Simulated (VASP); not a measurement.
# PbTe: energy against the displacement of an atom

PbTe (rock salt, Fm-3m, 33.406 Å³/atom and stress up to 0.03 GPa in the relaxed cell, cube axes along x, y and z) under a displacement u of the Pb atom at (0.000, 0.000, 0.000) Å, one of 2 in the cell, and of all its periodic images, along (0, 0, 1). PBEsol in VASP (plane waves, PAW), 480 eV, 8×8×8 Γ-centred mesh, Gaussian smearing 0.05 eV; the cell and the other atoms are held.

Here q stands for square of the displacement and y for E less E0.

| square of the displacement (Å²) | E less E0 (meV/cell) |
|---|---|
| 0.0000 | 0.0 |
| 0.0004 | 0.1 |
| 0.0016 | 0.4 |
| 0.0049 | 1.3 |
| 0.0324 | ? |

The 4 complete rows are fitted with a straight line, y against q. Means: q 0.0017250, y 0.45. About the means, the sum of products is 0.0039450 and the sum of squares of q is 1.4827e-5; the slope is their ratio. Least squares gives y = -0.01 + 266·q. Residuals (row less fit): 0.01, 0.00, -0.02, 0.01; standard error 0.01 (degrees of freedom: 2). By symmetry the energy is the same for u and −u. Twice the slope is the force constant of this zone-centre displacement, 0.532 ± 0.007 eV/Å². The ± is the scatter of the fit only; rounding the energies to 0.1 meV and anharmonicity within the fitted rows each shift the value by more.

Predict the withheld y at q = 0.0324 from the fit, and compare with the calculation.

y = -0.01 + 266 × 0.0324 = 8.61 meV/cell. The calculation gives 12.5 meV/cell, 3.89 meV/cell above the prediction (31.1 % of the range of y in the table). The row lies outside the fitted rows, so this is an extrapolation. The scatter of the fitted rows lies at the last printed digit.

A polynomial of degree 2 through the 6 other runs of the series gives 12.6 there, so most of the miss is curvature that the fit leaves out. Spin-orbit coupling is left out, which can shift these values for the heavy elements here. Rows are the converged runs of the series near zero and its far end, less any whose ions stayed unrelaxed beside relaxed ones; series whose fitted rows scatter by over a few per cent of the range, as at a crossing or softening among them, aren't shown in this form. Most that stay on the fit to the last digits aren't either.
